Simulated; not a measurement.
A structure of Cu-slab on hBN (a run towards one local minimum of the spacing) (the planes next to the gap being B/N below and Cu above; layers strained to one cell) off equilibrium:

```
CELL_PARAMETERS angstrom
      2.50882     0.00000     0.00000
     -1.25441     2.17270     0.00000
      0.00000     0.00000    27.28300
ATOMIC_POSITIONS crystal
  B  0.33333 0.66667 0.32988
  N  0.66667 0.33333 0.32988
  Cu 0.00000 0.00000 0.44350
  Cu 0.66667 0.33333 0.51905
  Cu 0.33333 0.66667 0.59459
  Cu 0.00000 0.00000 0.67014
```

Method: PBE (plane waves to 420 eV, PAW). No spin–orbit coupling. Its k-point mesh 21×21×1, Fermi–Dirac width 0.05 eV. A dipole correction is on.

Task: What forces act on the atoms (eV/Å, in the order given)?

Result: 
```
atom     Fx     Fy      Fz
----  -----  -----  ------
B1    0.000  0.000   0.056
N2    0.000  0.000  -0.260
Cu3   0.000  0.000  -0.077
Cu4   0.000  0.000   0.010
Cu5   0.000  0.000  -0.002
Cu6   0.000  0.000   0.274
```
